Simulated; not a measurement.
Take NbAs (space group I4_1md, No. 109; relaxed with 0.1 eV smearing) as the base.

```xyz
4
Lattice="-1.7369 1.7369 5.8747 1.7369 -1.7369 5.8747 1.7369 1.7369 -5.8747" Properties=species:S:1:pos:R:3 pbc="T T T"
Nb     0.0000     0.0000    11.7363
Nb     0.0000     1.7369     2.9243
As     0.0000     0.0000     4.9007
As     1.7369     0.0000     1.9634
```

Cartesian axes are those of the cell as printed.

The values are results of PBE (PAW, no spin-orbit coupling), not measurements.

Now apply this change: tensor shear ε_xz = +1.77 % (engineering shear γ = 0.0354); the atoms relax in the strained cell.

**Question.** Predict the stress tensor and what it implies for the stiffness.

**Answer.** Stress of the strained cell less that of the base (GPa, compression positive):
```
    0.1     0.0    -3.2
    0.0     0.0     0.0
   -3.2     0.0     0.2
```

Then −Δσ/γ with γ = 2ε = 0.0354 gives secant stiffness values (nonlinear terms included at this strain): C55 ≈ 90 GPa.

As a check, the harmonic strain energy −½ V₀ Δσ:ε is 6.3 meV/atom; the computed energy rise is 6.2 meV/atom.

No phonon test of stability was made. All final runs are without spin polarisation.
